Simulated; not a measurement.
System: TaSe2 (P6₃/mmc, No. 194; undistorted form, which takes a superstructure on cooling). Method: rVV10 (PAW).

Numerical settings: plane-wave cutoff 500 eV, scalar-relativistic PAW data made under PBE.

Computed at the level's own relaxed cell.

### Question
What does this level give for the equilibrium volume per atom, lattice parameter a and c axis length?

### Answer

* **equilibrium volume per atom**: 22.69 Å³/atom
* **lattice parameter a**: 3.498 Å
* **c axis length**: 12.844 Å

Spin–orbit coupling is not included.

Static lattice: no zero-point or thermal effects.

It cost very roughly 6 core-minutes of CPU time.
